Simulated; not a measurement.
Base system: FeS₂ (space group Pnnm, No. 58; a = 4.4309 Å, b = 5.4005 Å, c = 3.3793 Å; non-magnetic).

Structures relaxed with r2SCAN (plane waves to 500 eV, PAW, no spin-orbit coupling).

Base:

Simulated powder pattern, Cu Kα, λ = 1.54184 Å (kinematic, ideal powder, no thermal factors, no anomalous dispersion; the 14 strongest lines at most, above 2 %, up to 2θ = 90°):

```
2θ (°)  I/Imax (%)    hkl
------  ----------  -----
26.01           61  (110)
33.18           31  (020)
33.35          100  (101)
37.38           43  (111)
39.06           39  (120)
47.75           39  (121)
52.19           77  (211)
53.50           12  (220)
54.29           27  (002)
55.06           18  (130)
58.05           30  (031)
65.52           18  (310)
68.89           13  (122)
83.93           12  (240)
```

Perturbation: every lattice vector is stretched by 0.74 %; the atoms relax in the strained cell.

Question: Predict the new powder pattern.

Answer: 
Simulated powder pattern, Cu Kα, λ = 1.54184 Å (kinematic, ideal powder, no thermal factors, no anomalous dispersion; the 14 strongest lines at most, above 2 %, up to 2θ = 90°):

```csv
2θ (°),I/Imax (%),hkl
25.82,61,(110)
32.93,31,(020)
33.09,100,(101)
37.10,43,(111)
38.77,39,(120)
47.38,39,(121)
51.78,77,(211)
53.08,12,(220)
53.86,27,(002)
54.63,18,(130)
57.59,30,(031)
64.98,18,(310)
68.32,13,(122)
89.27,15,(312)
```

The indices refer to the base's conventional cell; one index is shown for lines that coincide.

Stability against distortions was not tested. Starting moments died away, wholly or in part, for the base; another magnetic solution may exist. The final runs are not spin-polarised.

The program is an electronic-structure code.
